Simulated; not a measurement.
The parent structure is Mg2Sn (space group Fm-3m, No. 225; a = 6.818 Å; relaxed with 0.1 eV smearing). Axes: x, y, z lie along the cube axes.

Method: PBE, no spin-orbit coupling, earlier PAW set.

Strains are applied to the cell and any free atomic positions relax; under biaxial strain the out-of-plane vector relaxes too.

One change was made to it. Results:

| quantity | base | after |
|---|---|---|
| pressure | 0.0 GPa | -0.7 GPa |
| energy relative to the base (free energy F) | 0 meV/atom | +1.0 meV/atom |

Q: Which change produced these results?
(A) biaxial strain −2.47 %, plane normal [001], relaxed out of plane
(B) isotropic strain +0.58 %
(C) biaxial strain +2.11 %, plane normal [111], relaxed out of plane
(D) uniaxial strain ε_xx = −2.13 %
(E) biaxial strain +3.27 %, plane normal [111], relaxed out of plane

A: B, isotropic strain +0.58 %. For comparison, the energy relative to the base in the other runs: biaxial strain −2.47 %, plane normal [001], relaxed out of plane gives +8.3 meV/atom; uniaxial strain ε_xx = −2.13 % gives +2.7 meV/atom; biaxial strain +3.27 %, plane normal [111], relaxed out of plane gives +14 meV/atom; biaxial strain +2.11 %, plane normal [111], relaxed out of plane gives +6.2 meV/atom.

No phonon test of stability was made.
